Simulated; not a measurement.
**CoO, magnetic orders**

The reference is CoO in the zinc blende structure (space group F-43m, No. 216; ferromagnetic).

```
CoO
1.0
    0.00000     2.28229     2.28229
    2.28229     0.00000     2.28229
    2.28229     2.28229     0.00000
Co O
1 1
Cartesian
  2.28229   2.28229   2.28229
  3.42343   3.42343   3.42343
```

Each order is relaxed in cell and atoms; arrows give the starting signs on the magnetic atoms.

The values are results of PBEsol+U (U_eff on d states: Co 3.32 eV), scalar-relativistic without spin-orbit coupling, not measurements.

Task: Only one of these has no band gap. Which?
A. ↑↓ start, q = (0, 1/2, 1/2), 4 atoms
B. non-magnetic
C. ↑↓ start, q = (0, 0, 1/2), 4 atoms

Result: B, non-magnetic. Computed: ↑↓ start, q = (0, 0, 1/2), 4 atoms: 0.85 eV; ↑↓ start, q = (0, 1/2, 1/2), 4 atoms: 0.86 eV; non-magnetic: zero

Magnetic state unchecked against other starts. Relaxations can't break the symmetry they start with, and stability was not tested. The base started in R3m and relaxed to F-43m at this level. Whether a small gap is open or closed can change with the level of theory.
